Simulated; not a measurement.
Element substitutions in MnNiGe

Start from MnNiGe (space group P6_3/mmc, No. 194; a = 4.0093 Å, c = 5.1622 Å; ferromagnetic; a cell from a computed database, its experimental status unchecked).

Each row replaces one element on all its sites; cell and atoms are relaxed.

Calculations: PBEsol (PAW, spin-orbit coupling left out).

```csv
case,c/a ratio,largest site moment,shortest interatomic distance
base,1.288,2.55 μB,4.374 bohr
Ni → Co,1.248,2.40 μB,4.386 bohr
Ge → Pb,1.239,3.42 μB,4.835 bohr
Mn → V,1.300,0.00 μB,4.407 bohr
```

The magnetic state is the one reached from the starting moments; the real material's order can differ, and small cells can't hold many antiferromagnetic ones. No phonon test of stability was made. As relaxed here, MnNiPb and VNiGe are hypothetical phases, not in the database extracts checked. For MnCoGe in this form, whether it has been made was not checked. Starting moments died away, wholly or in part, for Mn → V; another magnetic solution may exist. Spin-polarised in the final run: MnCoGe, base and MnNiPb; the other runs are not.
